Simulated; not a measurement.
System: rutile NbO2 (high-temperature phase). Method: BLYP (PAW).

Settings: plane-wave cutoff 520 eV, 12×12×18 k mesh (along the axes of the cell as run), Fermi–Dirac smearing 0.05 eV, no spin polarisation, scalar-relativistic PAW data made under PBE.

Shape and atoms are relaxed at each volume.

Pressure at four volumes; x = ln(V/12.332 Å³). One pressure is withheld.

| V (Å³/atom) | x | P (GPa) |
|---|---|---|
| 11.839 | -0.0408 | ? |
| 12.086 | -0.0201 | 4.64 |
| 12.332 | 0.0000 | 0.01 |
| 12.826 | 0.0393 | -7.79 |

### Question
Pass a parabola P(x) through the three rows shown, estimate the bulk modulus and its pressure derivative near zero pressure, and predict the withheld pressure.

### Answer
Slopes between the rows: (0.01 − (4.64))/(0.0000 − (-0.0201)) = -230.35 and (-7.79 − (0.01))/(0.0393 − (0.0000)) = -198.47 GPa. Their difference over the span 0.0594 is c = 31.88/0.0594 = 536.7 GPa, so P(x) = 4.64 + (-230.35)(x − (-0.0201)) + 536.7 (x − (-0.0201))(x − (0.0000)). At the middle row B = −dP/dx = −[-230.35 + 536.7 × 0.0201] = 219.6 GPa, and B′ = dB/dP = 2c/B = 4.9. At x = -0.0408 the parabola gives 9.86 GPa; the run gives 9.82 GPa. The Birch–Murnaghan fit to the energies at all volumes has B0 = 218 GPa and B′ = 4.8.

Note: the run has no spin polarisation, so it can have missed a magnetic state; symmetry holds this phase in the static calculation, where it need not be a minimum; held by symmetry at 0 K, a high-temperature phase can be a saddle point; the bulk modulus comes from volumes at which shape and atoms were relaxed.
